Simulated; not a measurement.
## A computed series for MgF2: response to strain

The parent structure is MgF₂ in the rutile structure (space group P4_2/mnm, No. 136; a = 4.6984 Å, c = 3.0928 Å). Axes: x, y, z lie along a, b, c of the conventional cell.

Strains are applied to the cell and any free atomic positions relax; under biaxial strain the out-of-plane vector relaxes too; under stress the whole cell relaxes.

Levels (PAW): PBE (420 eV, without spin-orbit coupling); r2SCAN (500 eV, without spin-orbit coupling).

The base cell above is that of PBE; each level relaxes its own structures.

| case | shift of the gap caused by the change, PBE | shift of the gap caused by the change, r2SCAN |
|---|---|---|
| biaxial strain −0.51 %, plane normal [001], relaxed out of plane | +0.04 eV | [?] |
| isotropic strain −5.62 % | +1.24 eV | +1.33 eV |
| isotropic strain −3.51 % | +0.74 eV | [?] |
| uniaxial strain ε_zz = +2.60 % | -0.20 eV | -0.22 eV |
| uniaxial strain ε_zz = +3.00 % | -0.23 eV | [?] |
| tensor shear ε_yz = +0.47 % | 0.00 eV | 0.00 eV |
| uniaxial stress, 0.5 GPa compression along z | +0.01 eV | [?] |
| uniaxial stress, 5 GPa compression along x | +0.12 eV | +0.14 eV |

Some entries are withheld; estimate them.


- biaxial strain −0.51 %, plane normal [001], relaxed out of plane, shift of the gap caused by the change, r2SCAN: +0.04 eV
- isotropic strain −3.51 %, shift of the gap caused by the change, r2SCAN: +0.80 eV
- uniaxial strain ε_zz = +3.00 %, shift of the gap caused by the change, r2SCAN: -0.25 eV
- uniaxial stress, 0.5 GPa compression along z, shift of the gap caused by the change, r2SCAN: +0.01 eV

The two levels differ by at most about 0.09 eV. They put the cases in the same order.

Stability under load was not tested beyond the relaxation.
